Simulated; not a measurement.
Consider a 45-atom cell of Bi2(Te,Se)3 started in the tetradymite structure, site fractions Te 0.889, Se 0.111, short-range order -0.12 among the nearest mixed sites (0 is random, a negative value favours unlike neighbours), space group P1 at the end. Its start:

```
CELL_PARAMETERS angstrom
     13.20667     0.00000     0.00000
     -6.60333    11.43731     0.00000
      0.00000    -2.54162    10.13704
ATOMIC_POSITIONS crystal
  Bi 0.13333 0.26667 0.20000
  Bi 0.13333 0.60000 0.20000
  Bi 0.13333 0.93333 0.20000
  Bi 0.46667 0.26667 0.20000
  Bi 0.46667 0.60000 0.20000
  Bi 0.46667 0.93333 0.20000
  Bi 0.80000 0.26667 0.20000
  Bi 0.80000 0.60000 0.20000
  Bi 0.80000 0.93333 0.20000
  Bi 0.20000 0.40000 0.80000
  Bi 0.20000 0.73333 0.80000
  Bi 0.20000 0.06667 0.80000
  Bi 0.53333 0.40000 0.80000
  Bi 0.53333 0.73333 0.80000
  Bi 0.53333 0.06667 0.80000
  Bi 0.86667 0.40000 0.80000
  Bi 0.86667 0.73333 0.80000
  Bi 0.86667 0.06667 0.80000
  Te 0.00000 0.00000 0.00000
  Te 0.00000 0.33333 0.00000
  Te 0.00000 0.66667 0.00000
  Te 0.33333 0.00000 0.00000
  Te 0.33333 0.33333 0.00000
  Te 0.33333 0.66667 0.00000
  Te 0.66667 0.00000 0.00000
  Se 0.66667 0.33333 0.00000
  Te 0.66667 0.66667 0.00000
  Te 0.07033 0.14067 0.63300
  Te 0.07033 0.47400 0.63300
  Te 0.07033 0.80733 0.63300
  Te 0.40367 0.14067 0.63300
  Te 0.40367 0.47400 0.63300
  Te 0.40367 0.80733 0.63300
  Te 0.73700 0.14067 0.63300
  Te 0.73700 0.47400 0.63300
  Te 0.73700 0.80733 0.63300
  Te 0.26300 0.52600 0.36700
  Te 0.26300 0.85933 0.36700
  Te 0.26300 0.19267 0.36700
  Te 0.59633 0.52600 0.36700
  Te 0.59633 0.85933 0.36700
  Te 0.59633 0.19267 0.36700
  Se 0.92967 0.52600 0.36700
  Se 0.92967 0.85933 0.36700
  Te 0.92967 0.19267 0.36700
```

The mixing enthalpy is taken against the end members in the tetradymite type, relaxed in the same cell and mesh.

Computed with PBE+D3(BJ) (plane waves to 420 eV, PAW). Scalar-relativistic, without spin–orbit coupling; with elements this heavy it can move edges by tenths of an eV. Its k-point mesh 2×2×3, Fermi–Dirac width 0.01 eV.

| end member | weight | volume per atom (Å³) |
|---|---|---|
| Bi2Te3 | 0.889 | 33.72 |
| Bi2Se3 | 0.111 | 28.19 |

Q: Predict the alloy's volume, bond lengths, mixing enthalpy and gap.

A: The volume per atom is 33.10 Å³, the Bi–Te bonds is 3.148 Å on average, from 3.049 to 3.269 (96) and the Bi–Se bonds is 3.021 Å on average, from 2.894 to 3.166 (12). The mixing enthalpy per site of the mixed sublattice is 8 meV and the departure of the mean lattice parameter from Vegard's line comes out as under 0.15 %, inside the noise of the relaxations. The PBE gap over the mesh and listed points off it is 0.24 eV.
